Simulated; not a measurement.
# Planar faults of Sc

In-plane lattice held at the perfect crystal's; energies per fault against the perfect crystal. Materials are held in the type named, stable or not.

The numbers are results of PBE (plane waves to 420 eV, PAW), not measurements. No spin–orbit coupling.

| fault | layers in the cell | energy (mJ/m²) | excess height (Å) |
|---|---|---|---|
| extrinsic fault in 3C | 10 | -175 | -0.13 |
| E fault in 2H | 11 | 260 | +0.16 |
| I1 fault in 2H | 12 | 80 | +0.05 |
| I2 fault in 2H | 14 | 170 | +0.10 |
| intrinsic fault in 3C | 8 | … | -0.12 |
| twin boundary in 3C | 12 | -90 | -0.06 |

Problem. Fill in the missing entries.

Solution. 
- intrinsic fault in 3C, energy (mJ/m²): -165
